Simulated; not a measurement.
BaF2: point defects

Start from an 18-atom supercell of BaF2 in the fluorite structure (space group Fm-3m, No. 225) at its relaxed geometry.

```
CELL_PARAMETERS angstrom
      3.12321     6.24642     3.12321
      3.12321    -6.24642     3.12321
      6.24642     3.12321    -3.12321
ATOMIC_POSITIONS crystal
  Ba 0.16667 0.50000 0.66667
  Ba 0.00000 0.00000 0.00000
  Ba 0.33333 0.00000 0.33333
  Ba 0.66667 0.00000 0.66667
  Ba 0.50000 0.50000 0.00000
  Ba 0.83333 0.50000 0.33333
  F  0.54167 0.62500 0.66667
  F  0.37500 0.12500 0.00000
  F  0.70833 0.12500 0.33333
  F  0.04167 0.12500 0.66667
  F  0.87500 0.62500 0.00000
  F  0.20833 0.62500 0.33333
  F  0.29167 0.87500 0.66667
  F  0.12500 0.37500 0.00000
  F  0.45833 0.37500 0.33333
  F  0.79167 0.37500 0.66667
  F  0.62500 0.87500 0.00000
  F  0.95833 0.87500 0.33333
```

One neutral defect a cell, atoms relaxed at fixed cell.

The values are results of PBE, without spin-orbit coupling, not measurements.

| variant | total moment of the cell | gap of the supercell | pressure |
|---|---|---|---|
| perfect supercell | – | 6.73 eV | 0.0 GPa |
| Eu on a Ba site (arrangement B) | 7.0 μB | 0.26 eV | -1.5 GPa |
| Be on a Ba site | 0.0 μB | 6.15 eV | 0.3 GPa |
| Eu on a Ba site, symmetric start (arrangement A) | 7.0 μB | 0.29 eV | -1.5 GPa |

The magnetic state is the one reached from the starting moments; the real material's order can differ, and small cells can't hold many antiferromagnetic ones. The state of the 4f shell was not checked for lower solutions. The cell is small, so the values are those of an ordered compound at a high defect concentration; dilute-limit values will differ. Defects with a symmetric start kept the site's symmetry and may sit on a saddle; the others started slightly shaken. Seeded moments were not kept for Be on a Ba site.
